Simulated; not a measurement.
What biaxial strain −0.92 %, plane normal [001], relaxed out of plane does to KBr

Start from KBr in the rock salt structure (space group Fm-3m, No. 225; a = 6.705 Å). Axes: x, y, z lie along the cube axes.

Now apply this change: biaxial strain −0.92 %, plane normal [001], relaxed out of plane (Cartesian); in-plane vectors clamped, the third vector and the atoms free.

All numbers come from PBE, no spin-orbit coupling. k-mesh 9×9×9 (Γ-centred); smearing 0.05 eV (Fermi–Dirac).

```json
[
 {"quantity": "volume per atom", "base": "37.68 Å³", "changed": "37.11 Å³", "shift": "-0.57 Å³"},
 {"quantity": "space group", "base": "Fm-3m (No. 225)", "changed": "I4/mmm (No. 139)", "shift": "–"},
 {"quantity": "shortest interatomic distance", "base": "3.353 Å", "changed": "3.322 Å", "shift": "-0.031 Å"},
 {"quantity": "energy relative to the base (free energy F)", "base": "0 meV/atom", "changed": "+0.7 meV/atom", "shift": "+0.7 meV/atom"},
 {"quantity": "pressure (mean of the normal stresses, compression positive)", "base": "0.00 GPa", "changed": "0.22 GPa", "shift": "+0.22 GPa"},
 {"quantity": "band gap", "base": "4.31 eV", "changed": "4.35 eV", "shift": "+0.04 eV"},
 {"quantity": "gap character", "base": "direct at Γ", "changed": "direct at Γ", "shift": "–"},
 {"quantity": "electron mass", "base": "0.39 mₑ (at Γ)", "changed": "0.39 mₑ (at Γ)", "shift": "–"},
 {"quantity": "out-of-plane strain", "base": "–", "changed": "+0.32 %", "shift": "–"},
 {"quantity": "ratio −ε⊥/ε∥", "base": "–", "changed": "0.34", "shift": "–"}
]
```

Cost of the whole job for the changed cell (relaxation, final SCF and bands): very roughly 18 core-seconds.

Masses are band curvatures over ±0.01 Å⁻¹ around the edge. No phonon test of stability was made. Labels are those of the standard path for the cell's own space group.
